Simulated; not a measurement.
A structure of zinc blende CdSe, (111) cell, strained to HgSe (CdSe held in this type, which need not be the stable form; held in plane at the lattice of HgSe) off equilibrium:

```
CELL_PARAMETERS angstrom
      4.42679     0.00000     0.00000
     -2.21340     3.83371     0.00000
      0.00000     0.00000    10.63696
ATOMIC_POSITIONS crystal
  Cd 0.00000 0.00000 0.00000
  Se 0.00000 0.00000 0.25000
  Cd 0.33333 0.66667 0.33333
  Se 0.33333 0.66667 0.58333
  Cd 0.66667 0.33333 0.66667
  Se 0.66667 0.33333 0.91667
```

The numbers are results of PBE (plane waves to 420 eV, PAW), not measurements. No spin–orbit coupling. Its k-point mesh 9×9×3, Fermi–Dirac width 0.01 eV.

Task: What forces act on the atoms (eV/Å, in the order given), and what is the pressure?

Result: 
```
atom     Fx     Fy      Fz
----  -----  -----  ------
Cd1   0.000  0.000  -0.110
Se2   0.000  0.000   0.110
Cd3   0.000  0.000  -0.110
Se4   0.000  0.000   0.110
Cd5   0.000  0.000  -0.110
Se6   0.000  0.000   0.110
```

Pressure: -0.49 GPa.
